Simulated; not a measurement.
**Effect of biaxial strain −2.50 %, plane normal [001], relaxed out of plane on Si**

Start from Si in the diamond structure (space group Fd-3m, No. 227; a = 5.4338 Å). Axes: x, y, z lie along the cube axes.

It is then changed as follows: compressive biaxial strain of 2.50 % in the plane normal to [001], as in epitaxy on a mismatched substrate; the out-of-plane cell vector and the atoms relax.

Computed with PBEsol (PAW; 420 eV plane waves; without spin-orbit coupling). Settings: 11×11×11 k-points, 0.05 eV Fermi–Dirac smearing.

The volume per atom shrinks by 0.61 Å³ to 19.44 Å³ and the space group goes from Fd-3m (No. 227) to I4_1/amd (No. 141). The shortest interatomic distance falls by 0.044 bohr, from 4.446 bohr to 4.402 bohr and the energy goes up by 14 meV/atom. The pressure (mean of the normal stresses, compression positive) goes up by 3.034 GPa, from -0.01 GPa to 3.03 GPa and the band gap decreases by 0.30 eV to 0.17 eV. The gap character comes out as indirect, Γ → Γ–X (87 % along) and the smallest direct gap decreases by 0.14 eV (2.52 eV → 2.38 eV). The electron mass goes from 0.93 mₑ along k, 0.19 mₑ across (off the special points) to 0.91 mₑ along k, 0.19 mₑ across (off the special points) and the valence-band top at Γ (three highest levels, from the VBM) becomes 0.00, 0.00, -0.34 eV (base: 0.00, 0.00, 0.00 eV). The valley order (the lowest conduction-band minima on the path, energy above the VBM, named in the base's zone) becomes a point along [100], about 1.0 Å⁻¹ from Γ 0.17 eV; a point along [001], about 1.0 Å⁻¹ from Γ 0.56 eV; L along [1-1-1] 1.36 eV (base: a point along ⟨100⟩, about 1.0 Å⁻¹ from Γ 0.47 eV; L along ⟨111⟩ 1.46 eV) and the out-of-plane strain comes out as +1.97 %. The ratio −ε⊥/ε∥ is 0.79 and the mean in-plane stress (compression positive) comes out as +4.5 GPa.

Masses are band curvatures over ±0.01 Å⁻¹ around the edge. Along k means along the line from Γ to the band edge. No phonon test of stability was made. A zero or small gap of Si under biaxial strain −2.50 %, plane normal [001], relaxed out of plane can be the functional's error rather than a property of the material. k-point labels follow each cell's own Brillouin zone.
